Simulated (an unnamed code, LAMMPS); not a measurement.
# Crystalline Si, 1000 atoms, one frame of classical dynamics at 600 K, cell scaled from the potential's lattice parameter to the PBE one and held

Cell 27.35 × 27.35 × 27.35 Å, Si1000, 1000 atoms. Prepared with LAMMPS with modified Tersoff potential of Kumagai et al. (Si.tersoff.mod): 30 ps at 600 K at fixed volume, last frame. 

Method: PBE, support functions at accuracy medium on the grid of 420 eV (PAW; the unnamed code).

Basis: localised support functions (accuracy medium) on a full density matrix. k-points: zone centre alone; occupations: Fermi-Dirac, 0.052 eV; spin polarisation not allowed. Spin-orbit coupling is left out.

The energy of this one frame (with the electrons' smearing term) over the static perfect crystal, per atom is 60 meV/atom and the Kohn-Sham gap of the cell on its k-mesh is 0.43 eV. The coordination (neighbours within 2.770 Å) is 100.0 % 4-fold and the Si-Si bonds, mean ± spread comes out as 2.374 ± 0.068 Å. The bond angles, mean ± spread is 109.4° ± 4.0° and the pressure (static part) comes out as 0.34 GPa. The cost of the final run is around 2.1 core-hours (rough), 12 SCF iterations, 19 GiB.
